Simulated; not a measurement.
# GaSe, thickness series

Consider GaSe in the beta-GaS type structure (space group P6_3/mmc, No. 194; layered, stacked along the Cartesian z axis).

```xyz
8
Lattice="3.7694 0.0000 0.0000 -1.8847 3.2644 0.0000 0.0000 0.0000 15.9642" Properties=species:S:1:pos:R:3 pbc="T T T"
Ga     0.0000     2.1763     2.7693
Ga     1.8847     1.0881    10.7513
Ga     1.8847     1.0881    13.1949
Ga     0.0000     2.1763     5.2128
Se     0.0000     2.1763     9.5730
Se     1.8847     1.0881     1.5909
Se     1.8847     1.0881     6.3912
Se     0.0000     2.1763    14.3733
```

Free-standing slabs (4 atom(s) a layer) normal to the stacking axis with 15 Å of vacuum; in-plane cell relaxed. Gap shifts are relative to the bulk crystal at the same level.

Levels (PAW, earlier PAW set): PBE-D3(BJ) (420 eV, no SOC); r2SCAN+rVV10 (500 eV, no spin-orbit coupling).

The base cell above is that of PBE-D3(BJ); each level relaxes its own structures.

```json
[
 {"case": "1 layer", "shift of the gap caused by the change, PBE-D3(BJ)": "+1.19 eV", "shift of the gap caused by the change, r2SCAN+rVV10": "+1.12 eV"},
 {"case": "2 layers", "shift of the gap caused by the change, PBE-D3(BJ)": "+0.67 eV", "shift of the gap caused by the change, r2SCAN+rVV10": "+0.62 eV"},
 {"case": "3 layers", "shift of the gap caused by the change, PBE-D3(BJ)": "+0.43 eV", "shift of the gap caused by the change, r2SCAN+rVV10": "+0.39 eV"},
 {"case": "4 layers", "shift of the gap caused by the change, PBE-D3(BJ)": "+0.31 eV", "shift of the gap caused by the change, r2SCAN+rVV10": "+0.26 eV"}
]
```

PBE-D3(BJ) lies above r2SCAN+rVV10 in every row. They put the cases in the same order.

Stability against distortions was not tested.
